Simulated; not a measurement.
Start of a relaxation of tetragonal KNbO3 strained to silicon (strained as in a stack):

```xyz
5
Lattice="3.8679 0.0000 0.0000 0.0000 3.8679 0.0000 0.0000 0.0000 4.2864" Properties=species:S:1:pos:R:3 pbc="T T T"
K      1.9339     1.9339     2.1715
Nb     0.0000     0.0000     0.1038
O      1.9339     0.0000     4.1689
O      0.0000     1.9339     4.1689
O      0.0000     0.0000     1.9666
```

These are PBE (plane waves to 420 eV, PAW) values and carry that method's errors. Scalar-relativistic, without spin–orbit coupling; the runs are not spin-polarised. Its k-point mesh 7×7×6, Fermi–Dirac width 0.01 eV.

Held fixed: cell quantities a, b, gamma; free forces relaxed under 0.02 eV/Å.

**Question.** What does it relax into, and how much energy is released?

**Answer.** The energy falls by 0.173 eV, and the end has space group P4mm, which the start had and the run cannot lower.

```xyz
5
Lattice="3.8679 0.0000 0.0000 0.0000 3.8679 0.0000 0.0000 0.0000 5.1613" Properties=species:S:1:pos:R:3 pbc="T T T"
K      1.9339     1.9339     2.9118
Nb     0.0000     0.0000     0.2652
O      1.9339     0.0000     4.9581
O      0.0000     1.9339     4.9581
O      0.0000     0.0000     2.0545
```
